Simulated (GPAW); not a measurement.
Input and output of a self-consistent single point for AlN (F-43m, 2 atoms in the cell) (GPAW).

Level of theory: LDA (Perdew-Wang 92), GPAW PAW datasets LDA (gpaw-data 1.0.1) (plane waves; GPAW).

```xyz
2
Lattice="0.0000 2.1840 2.1840 2.1840 0.0000 2.1840 2.1840 2.1840 0.0000" Properties=species:S:1:pos:R:3 pbc="T T T"
Al     0.0000     0.0000     0.0000
N      3.2760     3.2760     3.2760
```

Reference input (self-consistent single point, DFT PBE, plane waves, GPAW PAW datasets PBE (gpaw-data 1.0.1)): mode = pw; ecut = 950 eV; xc = PBE; kpts = 9 9 9; mesh shift (steps) = 0 0 0; occupations.name = fixed-uniform; nbands = -4; convergence.bands = -2; symmetry.symmorphic = false; symmetry.tolerance = 0.0005; maxiter = 150. This run's input differs from it in these lines:

```diff
@@ -13,3 +13,3 @@
 calc = GPAW(mode=PW(950),
-            xc='PBE',
+            xc='LDA',
             kpts=(9, 9, 9),
```

Its files differ too (potentials: GPAW PAW datasets LDA (gpaw-data 1.0.1)).

Output (repeated stretches shortened):

```
     iter     time        total  log10-change:
                         energy   eigst   dens
iter:   1 --:--:--   -18.529897   +0.70
iter:   2 --:--:--   -17.986389   -0.01  -0.56
iter:   3 --:--:--   -16.485257   -0.38  -0.61
iter:   4 --:--:--   -16.459641   -1.06  -0.99
iter:   5 --:--:--   -16.398373   -1.69  -1.20
iter:   6 --:--:--   -16.399992   -3.17  -1.96
iter:   7 --:--:--   -16.399200c  -3.15  -2.01
iter:   8 --:--:--   -16.398274c  -3.58  -2.21
iter:   9 --:--:--   -16.398265c  -5.72  -3.24
iter:  10 --:--:--   -16.398261c  -6.12  -3.43
iter:  11 --:--:--   -16.398284c  -5.33  -3.64
iter:  12 --:--:--   -16.398290c  -6.59  -3.14
iter:  13 --:--:--   -16.398306c  -4.46  -3.08
iter:  14 --:--:--   -16.398261c  -4.99  -3.01
iter:  15 --:--:--   -16.398261c  -7.13  -4.54c
iter:  16 --:--:--   -16.398261c  -7.57c -4.55c
Converged after 16 iterations.

Dipole moment: (1.146734, 1.146734, 1.146734) |e|*Ang

Energy contributions relative to reference atoms: (reference = -8049.295751)

Kinetic:        +18.157540
Potential:      -15.855176
External:        +0.000000
XC:             -18.806579
Entropy (-ST):   +0.000000
Local:           +0.105954
SIC:             +0.000000
--------------------------
Free energy:    -16.398261
Extrapolated:   -16.398261

Showing only first 2 kpts
 Kpt  Band  Eigenvalues  Occupancy
  0     2      5.69101    2.00000
  0     3      5.69101    2.00000
  0     4      9.96069    0.00000
  0     5     18.04770    0.00000

  1     2      5.43663    2.00000
  1     3      5.43663    2.00000
  1     4     10.94254    0.00000
  1     5     17.30593    0.00000

Fermi level: 7.40168

Gap: 3.421 eV
Transition (v -> c):
   [... lines left out ...]
Direct/indirect transitions are different
Direct gap: 4.270 eV
Transition at: (s=0, k=0, n=3, [0.00, 0.00, 0.00])
Energy (eV): -16.398261

Forces in eV/Ang:
  0 Al   -0.00000    0.00000    0.00000
  1 N    -0.00000    0.00000   -0.00000

Stress tensor:
     0.014113     0.000000     0.000000
     0.000000     0.014113     0.000000
     0.000000     0.000000     0.014113
Stress (GPa, Voigt): [2.2611 2.2611 2.2611 0.     0.     0.    ]
```

The run converged in 16 iterations. GPAW prints stress with tension positive. Against the reference run the gap on the mesh goes from 3.493 to 3.421 eV. The Γ-centred 9×9×9 mesh misses the X point, where zincblende AlN has its conduction-band minimum, so both values lie above the true gaps of their functionals.

The starting cell comes from a database of computed structures (which also holds hypothetical and non-ambient phases and stackings), without a prior relaxation at this level.
